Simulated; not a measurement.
The parent structure is NaCl in the rock salt structure (space group Fm-3m, No. 225; a = 5.696 Å). Axes: x, y, z lie along the cube axes.

Structures relaxed with DFT with PBE, PAW potentials and a 420 eV plane-wave cutoff, no SOC.

Base:

Simulated powder pattern, Cu Kα1, λ = 1.54056 Å (kinematic, ideal powder, no thermal factors, no anomalous dispersion; the 14 strongest lines at most, above 2 %, up to 2θ = 90°):

| 2θ (°) | I/Imax (%) | hkl |
|---|---|---|
| 27.09 | 8.2 | (111) |
| 31.39 | 100 | (200) |
| 44.98 | 66 | (220) |
| 55.87 | 21 | (222) |
| 65.50 | 9.4 | (400) |
| 74.43 | 25 | (420) |
| 82.99 | 18 | (422) |

It is then changed as follows: strain tensor (xx, yy, zz, yz, xz, xy) = (−1.18, +1.18, +0.23, −1.07, +0.38, −0.26) %; the atoms relax in the strained cell.

After the change:

Simulated powder pattern, Cu Kα1, λ = 1.54056 Å (kinematic, ideal powder, no thermal factors, no anomalous dispersion; the 14 strongest lines at most, above 2 %, up to 2θ = 90°):

```json
[
 {"2θ (°)": "31.02", "d (Å)": "2.881", "I/Imax (%)": "100", "hkl": "(020)"},
 {"2θ (°)": "31.32", "d (Å)": "2.854", "I/Imax (%)": "97", "hkl": "(002)"},
 {"2θ (°)": "31.77", "d (Å)": "2.814", "I/Imax (%)": "93", "hkl": "(200)"},
 {"2θ (°)": "44.16", "d (Å)": "2.049", "I/Imax (%)": "34", "hkl": "(0 2 -2)"},
 {"2θ (°)": "44.87", "d (Å)": "2.018", "I/Imax (%)": "32", "hkl": "(2 -2 0)"},
 {"2θ (°)": "45.04", "d (Å)": "2.011", "I/Imax (%)": "32", "hkl": "(202)"},
 {"2θ (°)": "45.12", "d (Å)": "2.008", "I/Imax (%)": "32", "hkl": "(220)"},
 {"2θ (°)": "45.16", "d (Å)": "2.006", "I/Imax (%)": "32", "hkl": "(022)"},
 {"2θ (°)": "45.40", "d (Å)": "1.996", "I/Imax (%)": "31", "hkl": "(2 0 -2)"},
 {"2θ (°)": "55.16", "d (Å)": "1.664", "I/Imax (%)": "16", "hkl": "(2 -2 2)"},
 {"2θ (°)": "55.68", "d (Å)": "1.649", "I/Imax (%)": "16", "hkl": "(2 2 -2)"},
 {"2θ (°)": "56.22", "d (Å)": "1.635", "I/Imax (%)": "15", "hkl": "(222)"},
 {"2θ (°)": "56.32", "d (Å)": "1.632", "I/Imax (%)": "15", "hkl": "(-2 2 2)"},
 {"2θ (°)": "64.66", "d (Å)": "1.440", "I/Imax (%)": "9.5", "hkl": "(040)"}
]
```

The indices refer to the base's conventional cell; one index is shown for lines that coincide. The space group is now P-1 (No. 2).

Whether these cells are dynamically stable was not tested.
